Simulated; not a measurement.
Start from WTe$_{2}$ (space group Fm-3m, No. 225; a = 6.572 Å; a hypothetical phase, not in the database extracts checked; relaxed with 0.1 eV smearing).

Structures relaxed with PBEsol (plane waves to 420 eV, PAW, spin-orbit coupling left out).

Base:

Simulated powder pattern, Co Kα, λ = 1.79026 Å (kinematic, ideal powder, no thermal factors, no anomalous dispersion; the 14 strongest lines at most, above 2 %, up to 2θ = 90°):

```csv
2θ (°),I/Imax (%),hkl
27.29,45,(111)
31.61,3.0,(200)
45.32,100,(220)
53.71,23,(311)
66.02,17,(400)
72.84,9.9,(331)
83.71,37,(422)
```

Now apply this change: an isotropic linear strain of −1.29 %, atoms relaxed at fixed cell.

After the change:

Simulated powder pattern, Co Kα, λ = 1.79026 Å (kinematic, ideal powder, no thermal factors, no anomalous dispersion; the 14 strongest lines at most, above 2 %, up to 2θ = 90°):

```json
[
 {"2θ (°)": "27.65", "I/Imax (%)": "45", "hkl": "(111)"},
 {"2θ (°)": "32.04", "I/Imax (%)": "3.0", "hkl": "(200)"},
 {"2θ (°)": "45.94", "I/Imax (%)": "100", "hkl": "(220)"},
 {"2θ (°)": "54.47", "I/Imax (%)": "23", "hkl": "(311)"},
 {"2θ (°)": "67.00", "I/Imax (%)": "17", "hkl": "(400)"},
 {"2θ (°)": "73.95", "I/Imax (%)": "9.8", "hkl": "(331)"},
 {"2θ (°)": "85.06", "I/Imax (%)": "37", "hkl": "(422)"}
]
```

The indices refer to the base's conventional cell; one index is shown for lines that coincide.

Stability against distortions was not tested. The final runs are not spin-polarised. WTe2 has a high density of states at the Fermi level and may be magnetic at this level.

The program is an electronic-structure code.
